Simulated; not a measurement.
# YN: uniaxial strain ε_xx = +2.13 %

The reference is YN in the rock salt structure (space group Fm-3m, No. 225; a = 4.9060 Å). Axes: x, y, z lie along the cube axes.

The change: the cell is stretched by 2.13 % along x with no lateral relaxation, atoms relaxed at fixed cell.

Calculations: DFT with PBE, PAW potentials and a 420 eV plane-wave cutoff, no spin-orbit coupling, earlier PAW set. k-mesh 12×12×12 (Γ-centred); smearing 0.05 eV (Fermi–Dirac).

| quantity | base | changed | shift |
|---|---|---|---|
| volume per atom | 14.76 Å³ | 15.08 Å³ | +0.314 Å³ |
| space group | Fm-3m (No. 225) | I4/mmm (No. 139) | – |
| shortest interatomic distance | 2.453 Å | 2.453 Å | 0.000 Å |
| energy relative to the base (free energy F) | 0 meV/atom | +6.0 meV/atom | +6.0 meV/atom |
| pressure (mean of the normal stresses, compression positive) | 0.00 GPa | -3.06 GPa | -3.06 GPa |
| band gap | 0.21 eV | 0.20 eV | -0.01 eV |
| gap character | – | indirect, Γ → X | – |
| smallest direct gap | 0.61 eV | 0.62 eV | +0.01 eV |
| electron mass | 1.3 mₑ along k, 0.11 mₑ across (off the special points) | 1.3 mₑ along k, 0.12 mₑ across (at X) | – |
| valence-band top at Γ (three highest levels, from the VBM) | 0.00, 0.00, 0.00 eV | 0.00, 0.00, -0.08 eV | – |
| valley order (the lowest conduction-band minima on the path, energy above the VBM, named in the base's zone) | X along ⟨100⟩ 0.21 eV | X along [010] 0.20 eV; X along [100] 0.25 eV | – |
| stress (xx, yy, zz, yz, xz, xy; compression positive) | – | (-5.84, -1.67, -1.67, 0.00, 0.00, 0.00) GPa | – |

Final structure:

```xyz
2
Lattice="0.0000 2.4530 2.4530 2.5053 0.0000 2.4530 2.5053 2.4530 0.0000" Properties=species:S:1:pos:R:3 pbc="T T T"
N      0.0000     0.0000     0.0000
Y      2.5053     2.4530     2.4530
```

Masses are band curvatures over ±0.01 Å⁻¹ around the edge. Along k means along the line from Γ to the band edge. Whether these cells are dynamically stable was not tested. A zero or small gap of YN can be the functional's error rather than a property of the material. k-point labels follow each cell's own Brillouin zone.
